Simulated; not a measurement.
For GaSe (P-6m2, No. 187), PBE (plane waves, PAW) gives:

```
Quantity                               Value
------------------------------  ------------
equilibrium lattice constant a       3.815 Å
lattice parameter c                 18.146 Å
bulk modulus B0                     2.42 GPa
cohesive energy                 3.22 eV/atom
```

Q: What does r²SCAN (plane waves, PAW) give for the same quantities?

A: 
- lattice constant a: 3.772 Å (shrinks by 1.1 %)
- lattice parameter c: 16.670 Å (drops by 8.1 %)
- bulk modulus: 13.5 GPa (goes up by 460 %)
- cohesive energy: 3.38 eV/atom (grows by 0.16 eV/atom)

Changes are worked out from the printed values.

Unless a cell is named, each level is at its own relaxed cell (PBE 28.59, r²SCAN 25.68 Å³/atom).

Caveats: for a layered or molecular solid the relaxed cell lies over 5 % above the published volume, where the minimum can be shallow (PBE, r²SCAN); the bulk modulus is −V dP/dV from two relaxed cells at ±2 % in volume (PBE, r²SCAN); the cell comes from a level without a dispersion term, which matters for the spacing of layers, chains or molecules (PBE, r²SCAN). The program's density-functional and Hartree–Fock values are scalar-relativistic unless marked +SOC, with PAW data made under PBE.
